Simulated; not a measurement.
Results of PBE-D3(BJ) (PAW) for SiS₂ (Ibam, No. 72).

Run with plane-wave cutoff 500 eV, 10×10×10 k mesh, Fermi–Dirac smearing 0.05 eV, scalar-relativistic PAW data made under PBE.

Cell (relaxed at this level):

Space group Ibam (No. 72); a = 5.407 Å, b = 9.563 Å, c = 5.527 Å, α = β = γ = 90.00°

```
atom  site  symmetry       x       y       z
----  ----  --------  ------  ------  ------
Si      4a       222  0.0000  0.0000  0.2500
S       8j       ..m  0.2831  0.3807  0.0000
```
(The calculation used a cell of 6 atoms; values per cell refer to that cell.)

**Question.** Give the computed band gap.

**Answer.** 
band gap: 2.63 eV (on the SCF k mesh)

The computed numbers hold no vibrational or temperature effects.

It cost about 5 core-minutes (a rough figure) of CPU time.
